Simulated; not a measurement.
## Ge under a change: x(Cd) = 0.5, 6 atoms, P3m1

Base system: Ge in the diamond structure (space group Fd-3m, No. 227; a = 5.7617 Å).

The other end (x = 1) is Cd in the diamond structure (space group Fd-3m, No. 227; a hypothetical phase, not in the database extracts checked): 37.48 Å³/atom, gap zero; this end may not be an ambient phase.

The change: a fraction x = 0.5 of the Ge sites is given to Cd, ordered in a cell of 6 atoms (starting symmetry P3m1) and fully relaxed.

Method: DFT with PBE, PAW potentials and a 420 eV plane-wave cutoff, scalar-relativistic without spin-orbit coupling. Γ-centred 12×12×6 mesh, Fermi–Dirac width 0.05 eV, for the changed cell.

```tsv
quantity	base	changed	shift
density	5.05 g/cm³	6.27 g/cm³	+1.228 g/cm³
shortest interatomic distance	249.5 pm	254.0 pm	+4.5 pm
band gap	zero	zero	–
mixing energy (to 0.01 eV only: unlike meshes or grids) (against an end that may be hypothetical)	–	+0.08 eV/atom	–
deviation of the volume from the linear (Vegard-type) interpolation	–	-20.2 %	–
```

Each cell is one ordered arrangement of few atoms, which overstates ordering effects compared with a random alloy. Stability against distortions was not tested. All final runs are without spin polarisation. Under x(Cd) = 0.5, 6 atoms, P3m1 the cell changed shape so far that it is another structure. A zero or small gap of Ge can be the functional's error rather than a property of the material.
